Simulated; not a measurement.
# Effect of 4 layers on Nb

Start from Nb in the bcc (W type) structure (space group Im-3m, No. 229; a = 3.3096 Å). Axes: x, y, z lie along the cube axes.

The change: a free-standing slab of 4 layers (4 atoms, 1 a layer) is cut normal to [110], with 15 Å of vacuum and the in-plane cell held at bulk.

Method: PBE (PAW, no SOC), earlier PAW set. Γ-centred 17×17×1 mesh, Fermi–Dirac width 0.05 eV, for the changed cell.

The band gap remains zero and the excess energy per area of both faces (slab less bulk energy over the cell's area: twice a surface energy) amounts to 4.2 J/m² (uncertain by up to 0.08 J/m²). The thickness between the outermost nuclei comes out as 6.81 Å and the change of the spacing d23 from its bulk value of 2.340 Å amounts to +1.0 %.

Cost of the whole job for the changed cell (relaxation, final SCF and bands): around 80 core-seconds (rough).

Slab and bulk use different k-meshes, which limits the precision of the excess energy. No phonon test of stability was made. The final runs are not spin-polarised.
